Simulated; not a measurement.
The starting structures come from a database of crystals and need not be the phases stable at ambient conditions.

 Where the default PAW files enter, the runs use the earlier of the program's two default sets.

# Evanescent states of BaS$_{3}$ (P-42_1m, not sure to be the ambient phase, 8 atoms a cell, 25.5 Å³ an atom) along the normal of (100)

The numbers are results of r2SCAN (plane waves, PAW), not measurements.

The gap is the functional's own, uncorrected, and κ follows it; spin-orbit coupling is left out.

Energies count from the valence-band top; κ is the least over a 8×6 mesh across the current.

```csv
E (eV),κ (1/Å),where
0.05,0.085,Γ
0.15,0.136,Γ
0.25,0.165,Γ
0.35,0.184,Γ
0.45,?,Γ
0.55,?,Γ
0.65,?,Γ
0.75,?,Γ
0.85,?,Γ
0.95,?,Γ
1.05,?,Γ
1.15,?,Γ
1.25,?,Γ
1.35,?,Γ
1.45,0.175,Γ
1.55,0.154,Γ
1.65,0.120,off Γ
1.75,0.044,off Γ
```

### Question
Complete the blanks.

### Answer

- 0.45, κ (1/Å): 0.198
- 0.55, κ (1/Å): 0.207
- 0.65, κ (1/Å): 0.214
- 0.75, κ (1/Å): 0.218
- 0.85, κ (1/Å): 0.220
- 0.95, κ (1/Å): 0.219
- 1.05, κ (1/Å): 0.216
- 1.15, κ (1/Å): 0.211
- 1.25, κ (1/Å): 0.203
- 1.35, κ (1/Å): 0.191
